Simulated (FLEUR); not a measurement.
# Several settings converged on Mo (Im-3m, 1 atom in the cell)

```xyz
1
Lattice="-1.5671 1.5671 1.5671 1.5671 -1.5671 1.5671 1.5671 1.5671 -1.5671" Properties=species:S:1:pos:R:3 pbc="T T T"
Mo     0.0000     0.0000     0.0000
```

Base method: LDA (Perdew-Zunger), all-electron FLAPW (FLEUR), scalar-relativistic valence.

Base settings: Kmax = 4.3 1/bohr; GmaxXC = 17.2 1/bohr; xcFunctional = pz; jspins = 1; l_soc = F; mode = hist; fermiSmearingEnergy = 0.00367493 Htr; mesh (inpgen div1-3) = 9 9 9; inpgen gamma flag = false; Gmax = 17.2 1/bohr.

**The k-point mesh at a smearing width of 0.05 eV**

In this ladder: fermiSmearingEnergy = 0.00183747 Htr. Moved along: kpt_gamma.

The second cell is the first with its lattice scaled by 0.98.

Only quantities that move along the ladder and can be compared are tabulated.

| kpt_div | free energy less the last step's (meV/atom) | energy of the compressed cell less the first (meV/atom) |
|---|---|---|
| 5 5 5 | -39.79 | 4.67 |
| 6 6 6 | -64.36 | 19.94 |
| 8 8 8 | 22.43 | 22.00 |
| 9 9 9 | -17.62 | 19.53 |
| 11 11 11 | 21.75 | 19.16 |
| 13 13 13 | -4.94 | 18.39 |
| 16 16 16 | -5.37 | 19.27 |
| 24 24 24 | -0.79 | 20.49 |
| 29 29 29 | 0.00 | 20.91 |

Coarsest kpt_div that holds the energy of the compressed cell less the first within 2 meV/atom of the last step, with all finer ones: 16 16 16; the step before is off by 2.5 meV/atom.

Coarsest kpt_div that holds the free energy within 2 meV/atom of the last step, with all finer ones: 24 24 24; the step before is off by 5.4 meV/atom.

Two neighbours can agree and both be off: 13 13 13 and 16 16 16 differ by 0.42 meV/atom in the free energy, yet both lie about 5 meV/atom from the last step.

**The width of Gaussian smearing**

In this ladder: mode = gauss; kpt_div = 15 15 15.

Narrow widths need finer meshes than wide ones, so the last steps can hold mesh noise.

Only quantities that move along the ladder and can be compared are tabulated; pressure and forces are left out, as mesh noise rules them at narrow widths.

```tsv
fermiSmearingEnergy	total energy (no entropy term) less the last step's (meV/atom)
0.0367493 Htr	200.46
0.0183747 Htr	41.42
0.0110248 Htr	14.13
0.00734986 Htr	5.90
0.00367493 Htr	1.25
0.00183747 Htr	0.00
```

Widest fermiSmearingEnergy that holds the total energy (no entropy term) within 5 meV/atom of the last step, with all finer ones: 0.00367493 Htr; the step before is off by 5.9 meV/atom.

On the base run: the starting cell has typed, rounded lattice constants, without a prior relaxation at this level. Its lattice was rescaled by up to half a per cent. Spin polarisation is off. Values depend on the basis (sphere radii, cutoffs, local orbitals), which need not be converged.

Left out of this page: 2 runs of the series outside the window shown, repeating another row's setting, or not comparable.
